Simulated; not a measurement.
An input (PBE, PAW, cutoff 420 eV, no SOC):

Input:
```yaml
crystal:
  lattice:
    - [3.9679273792, 0, 0]
    - [0, 3.9679273792, 0]
    - [0, 0, 31.8344901426]
  atoms:
    - { symbol: Cl, position: [0.25, -0.25, 0.2355935329] }
    - { symbol: Ag, position: [0.75, 0.25, 0.2355935329] }
    - { symbol: Cl, position: [0.75, -0.75, 0.3237290219] }
    - { symbol: Ag, position: [1.25, -0.25, 0.3237290219] }
    - { symbol: Cl, position: [1.25, -1.25, 0.411864511] }
    - { symbol: Ag, position: [1.75, -0.75, 0.411864511] }
    - { symbol: Cl, position: [1.75, -1.75, 0.5] }
    - { symbol: Ag, position: [2.25, -1.25, 0.5] }
    - { symbol: Cl, position: [2.25, -2.25, 0.588135489] }
    - { symbol: Ag, position: [2.75, -1.75, 0.588135489] }
    - { symbol: Cl, position: [2.75, -2.75, 0.6762709781] }
    - { symbol: Ag, position: [3.25, -2.25, 0.6762709781] }
    - { symbol: Cl, position: [3.25, -3.25, 0.7644064671] }
    - { symbol: Ag, position: [3.75, -2.75, 0.7644064671] }
basis: { ecutwfc: 420, ecutrho_ratio: 4, xc_grid: 2, fft_grid_basis: typed }
kpoints: { mp_grid: { grid: [8, 8, 1] } }
hamiltonian:
  xc: pbe
  dispersion: none
  pseudopotentials: { kind: paw }
scf: { occupations: { method: fermi_dirac, width: 0.05 }, convergence: { dr2_threshold: 0.0000000014 } }
relax: { f_tol: 0.01, max_steps: 50 }
output: { forces: true, stress: true }
checkpoint: { write: state.ck, write_every: 1000 }
```

Problem. Which symmetry and how many k-points will the program report, and about how many plane waves at Γ?

Solution. Space group P4/mmm (ITA 123) with 16 operations, k-points 15 of 64, and 9835 plane waves at Γ.

No phonon test of stability was made. The cell was made from AgCl in the rock salt structure (space group Fm-3m, No. 225) by this change: a free-standing slab of 7 layers (14 atoms, 2 a layer) is cut normal to the z axis, with 15 Å of vacuum and the in-plane cell held at bulk.
